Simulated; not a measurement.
We consider rock-salt ZrN, described by r²SCAN (PAW).

A relaxed, unreconstructed slab of the (100) face has 12 atoms, two equal faces of 10.516 Å² each and an energy of -27500.3045 eV. A bulk cell of 4 atoms with the same orientation and in-plane k mesh has -9167.4402 eV. Energies are extrapolated to zero smearing.

Numerical settings: plane-wave cutoff 500 eV, 14×14×1 k mesh (along the axes of the cell as run), Fermi–Dirac smearing 0.05 eV, scalar-relativistic PAW data made under PBE.

Worked out: γ = (E_slab − N E_bulk per atom)/2A = [-27500.3045 − 12 × (-9167.4402/4)]/(2 × 10.516) = 0.0959 eV/Å². With 16.022 J/m² per eV/Å² this is 1.54 J/m², or 1.01 eV per surface cell and face.

Note: the run warned of electron density left in the vacuum.
